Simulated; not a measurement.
Step 2 of the relaxation of Pt vacancy + H interstitial + H interstitial in fcc Pt, charge 0: positions (Å) and forces (eV/Å). Calculation: PBE, PAW (plane waves to 420 eV). 6×6×6 shifted k-points, no spin polarisation. The relaxation began from host sites. No random moves were made, so the site's symmetry is held. Other starts of this defect can end lower.

```
33
Lattice="7.9400 0.0000 0.0000 0.0000 7.9400 0.0000 0.0000 0.0000 7.9400" Properties=species:S:1:pos:R:3:forces:R:3 pbc="T T T"
Pt     0.0000     1.9579     1.9579    0.0000    0.2863    0.2863
Pt     1.8790     0.0000     1.9124    0.4906    0.0000    0.4887
Pt     1.8790     1.9124     0.0000    0.4906    0.4887    0.0000
Pt     0.0000     0.0000     3.9700    0.0000    0.0000    0.0000
Pt     0.0000     1.9579     5.9821    0.0000    0.2863   -0.2863
Pt     1.8790     0.0000     6.0276    0.4906    0.0000   -0.4887
Pt     1.9642     1.9579     3.9700    0.1641    0.0246    0.0000
Pt     0.0000     3.9700     0.0000    0.0000    0.0000    0.0000
Pt     0.0000     5.9821     1.9579    0.0000   -0.2863    0.2863
Pt     1.9642     3.9700     1.9579    0.1641    0.0000    0.0246
Pt     1.8790     6.0276     0.0000    0.4906   -0.4887    0.0000
Pt     0.0000     3.9700     3.9700    0.0000    0.0000    0.0000
Pt     0.0000     5.9821     5.9821    0.0000   -0.2863   -0.2863
Pt     1.9642     3.9700     5.9821    0.1641    0.0000   -0.0246
Pt     1.9642     5.9821     3.9700    0.1641   -0.0246    0.0000
Pt     3.9700     0.0000     0.0000    0.0000    0.0000    0.0000
Pt     3.9700     1.9724     1.9724    0.0000   -0.0218   -0.0218
Pt     6.0610     0.0000     1.9124   -0.4906    0.0000    0.4887
Pt     6.0610     1.9124     0.0000   -0.4906    0.4887    0.0000
Pt     3.9700     0.0000     3.9700    0.0000    0.0000    0.0000
Pt     3.9700     1.9724     5.9676    0.0000   -0.0218    0.0218
Pt     6.0610     0.0000     6.0276   -0.4906    0.0000   -0.4887
Pt     5.9758     1.9579     3.9700   -0.1641    0.0246    0.0000
Pt     3.9700     3.9700     0.0000    0.0000    0.0000    0.0000
Pt     3.9700     5.9676     1.9724    0.0000    0.0218   -0.0218
Pt     5.9758     3.9700     1.9579   -0.1641    0.0000    0.0246
Pt     6.0610     6.0276     0.0000   -0.4906   -0.4887    0.0000
Pt     3.9700     3.9700     3.9700    0.0000    0.0000    0.0000
Pt     3.9700     5.9676     5.9676    0.0000    0.0218    0.0218
Pt     5.9758     3.9700     5.9821   -0.1641    0.0000   -0.0246
Pt     5.9758     5.9821     3.9700   -0.1641   -0.0246    0.0000
H      1.5020     0.0000     0.0000   -0.1024    0.0000    0.0000
H     -1.5020     0.0000     0.0000    0.1024    0.0000    0.0000
```

The cell's energy here lies 0.18 eV above the relaxed end, reached after 4 steps.
